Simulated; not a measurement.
(GaP)1/(InP)7 zinc blende (110) superlattice on InP, space group Pmm2.

```xyz
16
Lattice="4.2148 0.0000 0.0000 0.0000 5.9557 0.0000 0.0000 0.0000 16.6076" Properties=species:S:1:pos:R:3 pbc="T T T"
Ga     0.0000    -0.0343     0.0000
P      2.1074     1.2898     0.0000
In     2.1074     2.9709     1.9756
P      0.0000     4.4952     1.9371
In     0.0000     0.0134     4.0715
P      2.1074     1.5103     4.1008
In     2.1074     2.9979     6.2021
P      0.0000     4.4883     6.1904
In     0.0000     0.0195     8.3038
P      2.1074     1.5077     8.3038
In     2.1074     2.9979    10.4054
P      0.0000     4.4883    10.4172
In     0.0000     0.0134    12.5361
P      2.1074     1.5103    12.5068
In     2.1074     2.9709    14.6319
P      0.0000     4.4952    14.6705
```

Computed with PBE (plane waves to 420 eV, PAW). Spin–orbit coupling is left out; PBE gaps are too small against experiment. Its k-point mesh 6×4×2, Fermi–Dirac width 0.01 eV.

Question: List the levels next to the gap at Γ of this cell's own (folded) zone, from the top of the valence band (the table ends after a fixed count of bands, which can cut a degenerate set).

Answer: 
```json
[
 {"band": "v4", "E − E_v (eV)": "-0.243"},
 {"band": "v3", "E − E_v (eV)": "-0.097"},
 {"band": "v2", "E − E_v (eV)": "-0.064"},
 {"band": "v1", "E − E_v (eV)": "0.000"},
 {"band": "c1", "E − E_v (eV)": "0.392"},
 {"band": "c2", "E − E_v (eV)": "1.562"},
 {"band": "c3", "E − E_v (eV)": "1.970"},
 {"band": "c4", "E − E_v (eV)": "2.106"}
]
```
